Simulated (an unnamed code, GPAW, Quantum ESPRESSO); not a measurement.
## Code comparison for LaMg (Pmma, 4 atoms in the cell)

Self-consistent single point.

```
CELL_PARAMETERS angstrom
      5.61547     0.00000     0.00000
      0.00000     3.80146     0.00000
      0.00000     0.00000     5.78901
ATOMIC_POSITIONS crystal
  La 0.75000 0.00000 0.79310
  La 0.25000 0.00000 0.20690
  Mg 0.25000 0.50000 0.69324
  Mg 0.75000 0.50000 0.30676
```

Shared settings, as the unnamed code writes them: kpoints.mp_grid.grid = 3 4 3; scf.occupations.method = gaussian; scf.occupations.width = 0.05 eV. Potentials and cutoffs stand in the table.

| code | model | pressure (GPa) | largest force (eV/Å) | cutoff |
|---|---|---|---|---|
| GPAW | LDA (Perdew-Wang 92), GPAW PAW datasets LDA (gpaw-data 1.0.1) | -3.16 | 0.089 | 800 eV |
| Quantum ESPRESSO | LDA (PZ), GBRV 1.5 ultrasoft (LDA) pseudopotentials | -3.17 | 0.090 | 40 Ry |
| unnamed code | LDA (PW92), PAW files made with PBE | -3.19 | 0.089 | 420 eV |

Size of the force on each atom (eV/Å): Sizes of forces hide their directions.

```
code                La1    La2    Mg3    Mg4
----------------  -----  -----  -----  -----
GPAW              0.030  0.030  0.089  0.089
Quantum ESPRESSO  0.035  0.035  0.090  0.090
unnamed           0.022  0.022  0.089  0.089
```

The spread over the programs that give each value: pressure within 0.03 GPa; largest force within 0.001 eV/Å.

The unnamed code's pressure is given at a fixed set of plane waves, as the other plane-wave codes print theirs. The same LDA comes in different parametrisations, which differ slightly.

On the base mesh (5 8 5) the same programs gave: the unnamed code pressure -2.80 GPa; Quantum ESPRESSO pressure -2.77 GPa; GPAW pressure -2.76 GPa.

The values differ from the base mesh's, so the mesh still matters here: the table compares the programs at equal settings.

The starting cell comes from a database of computed structures (which also holds hypothetical and non-ambient phases and stackings), without a prior relaxation at this level.

Left out of this page: ABINIT (with a known weakness of the program); CP2K (on another mesh).

Keys are those of the unnamed code.
